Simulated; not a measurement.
Pressure series in Ag2S

Take Ag₂S in the anti-fluorite structure (space group Fm-3m, No. 225; a = 6.2363 Å; a model cell, its experimental status unchecked) as the base.

Cell and atoms are relaxed at each pressure.

Levels (PAW, earlier PAW set): PBE (420 eV, no SOC); PBEsol (420 eV, scalar-relativistic without spin-orbit coupling).

The base cell above is that of PBE; each level relaxes its own structures.

| case | volume per atom, PBE | volume per atom, PBEsol |
|---|---|---|
| pressure −2 GPa | 20.92 Å³ | 19.33 Å³ |
| pressure −1 GPa | 20.55 Å³ | 19.07 Å³ |
| pressure 3 GPa | 19.38 Å³ | 18.20 Å³ |
| pressure 7 GPa | 18.53 Å³ | 17.54 Å³ |
| pressure 15 GPa | 17.30 Å³ | 16.53 Å³ |
| pressure 30 GPa | 15.81 Å³ | 15.25 Å³ |
| pressure 50 GPa | 14.54 Å³ | 14.12 Å³ |
| pressure 75 GPa | 13.48 Å³ | 13.15 Å³ |
| pressure 100 GPa | 12.71 Å³ | 12.44 Å³ |

PBE lies above PBEsol in every row, by 0.27 Å³ to 1.59 Å³. They put the cases in the same order.

Load acts through the strain it causes; cell and atoms are relaxed under it. Whether these cells are dynamically stable was not tested. Competing high-pressure phases were not computed. All final runs are without spin polarisation. This is not the structure that Ag2S has at room temperature and ambient pressure.
